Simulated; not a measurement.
LaF2 (model structure, started from the MoS2 type, P6₃/mmc, No. 194, 6 atoms in the cell)

These are PBE (plane waves, PAW) values and carry that method's errors.

Settings: plane-wave cutoff 520 eV, 24×24×6 k mesh (along the axes of the cell as run), Fermi–Dirac smearing 0.05 eV, scalar-relativistic PAW data made under PBE.

Cell (relaxed at this level):

LaF₂ has the hexagonal space group P6₃/mmc (No. 194), Pearson symbol hP6. Cell: a = 3.7017 Å, b = 3.7017 Å, c = 11.4047 Å, α = 90.00°, β = 90.00°, γ = 120.00°. La on 2b is coordinated by 6 F at 2.521 Å. F on 4f is surrounded by 3 La at 2.521 Å (trigonal pyramidal). (Neighbours: up to the widest gap in distance over summed covalent radii, below 1.35, at either atom; cation-cation and far metal-metal contacts left out.)

```
Property         Result
--------  -------------
band gap  zero (no gap)
```

Note: the relaxation could raise the start's symmetry but not lower it, so the cell can be a saddle point; the cell has widely spaced layers and the level no dispersion term, so their spacing and the moduli can rest on weak binding.

The run was not spin-polarized. La here keeps one d electron in a narrow, partly filled band, so a magnetic state, which was not tried, could lie lower and have a gap.

Spin–orbit coupling is not included; it can open a gap where bands touch, and shift volumes and moduli.

Cost on a shared machine: about 15 core-minutes (a rough figure).

A model structure was made by putting elements into a prototype or built by hand; it is no filed structure, need not be a known phase, and can be a saddle point held by its symmetry.
